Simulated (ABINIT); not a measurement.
**Several settings converged on Ni₃Al (P4mm, 4 atoms in the cell)**

```
CELL_PARAMETERS angstrom
      3.58785     0.00000     0.00000
      0.00000     3.58785     0.00000
      0.00000     0.00000     3.58785
ATOMIC_POSITIONS crystal
  Al 0.00000 0.00000 0.01394
  Ni 0.00000 0.50000 0.50000
  Ni 0.50000 0.00000 0.50000
  Ni 0.50000 0.50000 0.00000
```
Moments meant for the start (each program seeds them in its own way; μB, in the order of the atoms Al Ni Ni Ni): 0.0 0.5 0.5 0.5.

Base method: PBE, PAW (JTH v2.0 PBE PAW) (plane waves; ABINIT).

Base settings: pseudos = [Al.GGA_PBE-JTH.xml, Ni.GGA_PBE-JTH.xml]; ecut = 30 Ha; pawecutdg = 60 Ha; pawxcdev = 0; nsppol = 2; occopt = 7; tsmear = 0.1 eV; ngkpt = 3 3 3; nshiftk = 1; shiftk = 0 0 0.

The count of work is k-points × plane waves × bands × iterations; it is no time. 

**The plane-wave cutoff**

Moved along: pawecutdg.

The second cell is the first with its lattice scaled by 0.98.

The mesh stays at the base's, so the ladder's end is converged at best in this setting alone.

Only quantities that move along the ladder and can be compared are tabulated.

```tsv
ecut	free energy less the last step's (meV/atom)	energy of the compressed cell less the first (meV/atom)	pressure (GPa)	largest difference of a force vector from the last step's (eV/Å)	net moment (μB/atom)	count of work / last
10 Ha	98821.20	3123.33	-4686.73	0.383	0.000	0.11
14 Ha	11893.07	17.71	-870.36	0.059	0.000	0.20
16 Ha	3829.01	3.46	-337.53	0.022	0.102	0.27
21 Ha	371.81	17.21	-11.76	0.000	0.110	0.35
30 Ha	171.10	15.06	-11.35	0.001	0.108	0.65
40 Ha	0.00	18.37	-2.04	0.000	0.108	1.0
```

Coarsest ecut that holds the forces within 0.02 eV/Å of the last step, with all finer ones: 21 Ha, at 0.35 of the last step's count of work; the step before is off by 0.022 eV/Å.

Coarsest ecut that holds the free energy within 5 meV/atom: not settled: the last two steps still differ by 170 meV/atom, over half the tolerance, so the ladder does not show it.

Coarsest ecut that holds the energy of the compressed cell less the first within 2 meV/atom: not settled: the last two steps still differ by 3.3 meV/atom, over half the tolerance, so the ladder does not show it.

At the lowest cutoff the pressure lies 4680 GPa under the last step's, the usual sign of Pulay stress in an incomplete plane-wave basis.

**The cutoff for other potential files**

Level: DFT, PBE, plane waves, norm-conserving pseudopotentials (PseudoDojo nc-sr-05 PBE standard).

In this ladder: pseudos = [Al.upf, Ni.upf]; pawecutdg = default; pawxcdev = default; potentials = PseudoDojo nc-sr-05 PBE standard.

The second cell is the first with its lattice scaled by 0.98.

The mesh stays at the base's, so the ladder's end is converged at best in this setting alone.

Only quantities that move along the ladder and can be compared are tabulated.

```csv
ecut,free energy less the last step's (meV/atom),energy of the compressed cell less the first (meV/atom),pressure (GPa),largest difference of a force vector from the last step's (eV/Å),net moment (μB/atom),count of work / last
22 Ha,31472.62,690.66,-1478.40,0.070,0.000,0.30
34 Ha,965.60,19.36,-116.60,0.002,0.101,0.44
49 Ha,0.38,14.89,-2.08,0.000,0.107,0.79
59 Ha,0.00,14.88,-2.07,0.000,0.107,1.0
```

Coarsest ecut that holds the energy of the compressed cell less the first within 0.5 meV/atom of the last step, with all finer ones: 49 Ha; the step before is off by 4.5 meV/atom.

Coarsest ecut that holds the forces within 0.01 eV/Å of the last step, with all finer ones: 34 Ha, at 0.44 of the last step's count of work; the step before is off by 0.070 eV/Å.

Coarsest ecut that holds the free energy within 1 meV/atom of the last step, with all finer ones: 49 Ha; the step before is off by 970 meV/atom.

At the lowest cutoff the pressure lies 1480 GPa under the last step's, the usual sign of Pulay stress in an incomplete plane-wave basis.

On the base run: the starting cell has typed, rounded lattice constants, without a prior relaxation at this level. Its lattice was rescaled by up to half a per cent. One atom was moved a little off its site on purpose. The magnetic order is the one reached from the typed start; others were not searched systematically. The base run's pressure of about -11 GPa comes mostly from its unconverged cutoffs (at 40 Ha it is about -2 GPa), so it does not measure how far the cell is from its equilibrium volume. Without a gap this mesh is coarse (it stands for a supercell whose shortest vector is 11 Å).
